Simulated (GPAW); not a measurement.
Input and output of a self-consistent single point for V2AsC (P6_3/mmc, 8 atoms in the cell) (GPAW).

Method: PBEsol, GPAW PAW datasets PBEsol (made by gpaw-setup) (plane waves; GPAW).

```xyz
8
Lattice="3.1143 0.0000 0.0000 -1.5572 2.6971 0.0000 0.0000 0.0000 11.2516" Properties=species:S:1:pos:R:3 pbc="T T T"
V      1.5572     0.8990     6.6599
V      0.0000     1.7980     4.5917
V      0.0000     1.7980     1.0341
V      1.5572     0.8990    10.2175
As     1.5572     0.8990     2.8129
As     0.0000     1.7980     8.4387
C      0.0000     0.0000     5.6258
C      0.0000     0.0000     0.0000
```

Reference input (self-consistent single point, DFT LDA (Perdew-Wang 92), plane waves, GPAW PAW datasets LDA (gpaw-data 1.0.1)): mode = pw; ecut = 950 eV; xc = LDA; kpts = 9 9 2; mesh shift (steps) = 0 0 0; occupations.name = fermi-dirac; occupations.width = 0.1 eV; nbands = -12; symmetry.symmorphic = false; symmetry.tolerance = 0.0005; maxiter = 100. This run's input differs from it in these lines:

```diff
@@ -19,3 +19,3 @@
 calc = GPAW(mode=PW(950),
-            xc='LDA',
+            xc='PBEsol',
             kpts={'size': (9, 9, 2), 'gamma': True},
```

Its files differ too (potentials: GPAW PAW datasets PBEsol (made by gpaw-setup)).

The program printed (abridged):

```
     iter     time        total  log10-change:
                         energy   eigst   dens
iter:   1 --:--:--   -75.840367
iter:   2 --:--:--   -74.327001   -0.24  -1.19
iter:   3 --:--:--   -70.615603   +0.03  -1.25
iter:   4 --:--:--   -70.791349   -1.01  -1.64
iter:   5 --:--:--   -71.506936   -0.93  -1.63
   [... 2 lines left out ...]
iter:   8 --:--:--   -70.875719   -1.72  -2.05
iter:   9 --:--:--   -70.973576   -2.11  -2.39
iter:  10 --:--:--   -70.887658   -1.99  -2.19
iter:  11 --:--:--   -70.875415   -2.25  -2.44
iter:  12 --:--:--   -70.876068c  -3.02  -2.79
iter:  13 --:--:--   -70.881826c  -2.98  -2.84
iter:  14 --:--:--   -70.875099c  -3.44  -2.74
iter:  15 --:--:--   -70.876077c  -3.04  -3.12
iter:  16 --:--:--   -70.874881c  -4.11  -3.25
   [... 2 lines left out ...]
iter:  19 --:--:--   -70.874990c  -5.10  -3.97
iter:  20 --:--:--   -70.874932c  -6.16  -3.83
iter:  21 --:--:--   -70.874849c  -4.89  -3.96
iter:  22 --:--:--   -70.874949c  -5.07  -3.92
iter:  23 --:--:--   -70.874866c  -5.59  -4.04c
iter:  24 --:--:--   -70.874929c  -5.50  -4.19c
iter:  25 --:--:--   -70.874880c  -6.25  -4.16c
iter:  26 --:--:--   -70.874879c  -7.06  -4.87c
iter:  27 --:--:--   -70.874898c  -6.46  -4.90c
iter:  28 --:--:--   -70.874890c  -7.82c -4.58c
Converged after 28 iterations.

Dipole moment: (-0.000000, 0.000000, -0.000000) |e|*Ang

Energy contributions relative to reference atoms: (reference = -228135.764253)

Kinetic:        +30.803895
Potential:      -32.463512
External:        +0.000000
XC:             -69.693268
Entropy (-ST):   -0.144794
Local:           +0.550392
SIC:             +0.000000
--------------------------
Free energy:    -70.947287
Extrapolated:   -70.874890

Showing only first 2 kpts
 Kpt  Band  Eigenvalues  Occupancy
  0    33     10.07572    1.99808
  0    34     10.19854    1.99345
  0    35     10.81452    0.78304
  0    36     10.87170    0.53291

  1    33     10.40815    1.94797
  1    34     10.40817    1.94796
  1    35     10.40817    1.94796
  1    36     10.58384    1.73197

Fermi level: 10.77043

No gap
   [... lines left out ...]
  2 V    -0.00000    0.00000   -0.27105
  3 V     0.00000    0.00000    0.27105
  4 As    0.00000    0.00000    0.00000
  5 As   -0.00000    0.00000    0.00000
  6 C     0.00000    0.00000    0.00000
  7 C    -0.00000    0.00000    0.00000

Stress tensor:
     0.027709     0.000000     0.000000
     0.000000     0.027709     0.000000
     0.000000     0.000000     0.012363
Stress (GPa, Voigt): [4.4396 4.4395 1.9807 0.     0.     0.    ]
```

The run converged in 28 iterations. GPAW prints stress with tension positive. Against the reference run the largest force goes from 0.448 to 0.271 eV/Å.

The starting cell comes from a database of computed structures (which also holds hypothetical and non-ambient phases and stackings), without a prior relaxation at this level. Spin polarisation is off, so a magnetic state, if there is one, cannot be reached.

Cost on one core of a shared machine: roughly 3 min.
